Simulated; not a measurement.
```
CELL_PARAMETERS angstrom
     22.50000     0.00000     0.00000
      0.00000    19.50000     0.00000
      0.00000     0.00000     2.71656
ATOMIC_POSITIONS crystal
  Al 0.25088 0.50000 0.00000
  Al 0.30918 0.39012 0.50000
  Al 0.30918 0.60988 0.50000
  Al 0.37335 0.28827 0.00000
  Al 0.37393 0.50000 0.00000
  Al 0.37335 0.71173 0.00000
  Al 0.43568 0.39451 0.50000
  Al 0.43568 0.60549 0.50000
  Al 0.50000 0.28679 0.00000
  Al 0.50000 0.50000 0.00000
  Al 0.50000 0.71321 0.00000
  Al 0.56432 0.39451 0.50000
  Al 0.56432 0.60549 0.50000
  Al 0.62665 0.28827 0.00000
  Al 0.62607 0.50000 0.00000
  Al 0.62665 0.71173 0.00000
  Al 0.69082 0.39012 0.50000
  Al 0.69082 0.60988 0.50000
  Al 0.74912 0.50000 0.00000
```

The numbers are results of PBE (plane waves to 420 eV, PAW), not measurements. Mesh 1×1×22. No spin polarisation. Isolated but for its images some 11 Å away. A model structure. It keeps the symmetry and period of its start, so it need not be a minimum against all distortions. Buckling under compression is shut out by symmetry and the short period.

Say what this body is, and give its properties.

Bare Al wire along [110], 19 atoms a period. An idealised model, cut from the bulk lattice.
| Property | Value |
|---|---|
| largest distance between nuclei across the axis | 11.21 Å |
| energy over the bulk Al | +322 meV/atom |
| PBE gap | none (under 0.01 eV) |
| crossings of the Fermi level between Γ and the zone edge (49 points) | 13, each for both spins (ideal conductance 13 × 2e²/h) |
| axial stiffness dF/dε | 211 nN |
